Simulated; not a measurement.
The structure below was relaxed with the program, PBE-D3(BJ), PAW, cutoff 420 eV, no SOC.

```yaml
crystal:
  lattice:
    - [3.27906, 0.00000, 0.00000]
    - [-1.63953, 2.83975, 0.00000]
    - [0.00000, 0.00000, 12.78607]
  atoms:
    - { symbol: Se, position: [0.33333, 0.66667, 0.11827] }
    - { symbol: W, position: [0.66667, 0.33333, 0.25000] }
    - { symbol: Se, position: [0.33333, 0.66667, 0.38173] }
    - { symbol: Se, position: [0.66667, 0.33333, 0.61827] }
    - { symbol: W, position: [0.33333, 0.66667, 0.75000] }
    - { symbol: Se, position: [0.66667, 0.33333, 0.88173] }
```

Find the space group and the Wyckoff positions.

Space group P6₃/mmc (No. 194); a = 3.2791 Å, b = 3.2791 Å, c = 12.7861 Å, α = 90.00°, β = 90.00°, γ = 120.00°

```tsv
atom	site	symmetry	x	y	z
Se	4f	3m.	0.3333	0.6667	0.1183
W	2d	-6m2	0.6667	0.3333	0.2500
```

No symmetry-breaking start was tried, so stability is untested.
